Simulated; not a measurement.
Consider TaN in the rock salt structure (space group Fm-3m, No. 225; relaxed with 0.1 eV smearing).

```
TaN
1.0
    0.00000     2.20876     2.20876
    2.20876     0.00000     2.20876
    2.20876     2.20876     0.00000
N Ta
1 1
Direct
  0.00000   0.00000   0.00000
  0.50000   0.50000   0.50000
```

Cartesian axes are those of the cell as printed.

Level of theory: DFT with PBE, PAW potentials and a 420 eV plane-wave cutoff, no spin-orbit coupling.

Strains are applied to the cell and any free atomic positions relax; under biaxial strain the out-of-plane vector relaxes too.

One change was made to it. Results:

| quantity | base | after |
|---|---|---|
| energy relative to the base (free energy F) | 0 meV/atom | +3.1 meV/atom |
| volume per atom | 10.78 Å³ | 10.91 Å³ |
| pressure (mean of the normal stresses, compression positive) | 0.0 GPa | -3.9 GPa |

### Question
Name the change that was made.
A. biaxial strain +0.78 %, plane normal [001], relaxed out of plane
B. tensor shear ε_xy = −0.18 %
C. isotropic strain −2.44 %
D. uniaxial strain ε_xx = −4.28 %
E. biaxial strain +1.99 %, plane normal [001], relaxed out of plane

### Answer
A, biaxial strain +0.78 %, plane normal [001], relaxed out of plane. For comparison, the energy relative to the base in the other runs: tensor shear ε_xy = −0.18 % gives 0.0 meV/atom; isotropic strain −2.44 % gives +65 meV/atom; biaxial strain +1.99 %, plane normal [001], relaxed out of plane gives +19 meV/atom; uniaxial strain ε_xx = −4.28 % gives +52 meV/atom.

Stability against distortions was not tested. All final runs are without spin polarisation. This is not the structure that TaN has at room temperature and ambient pressure.
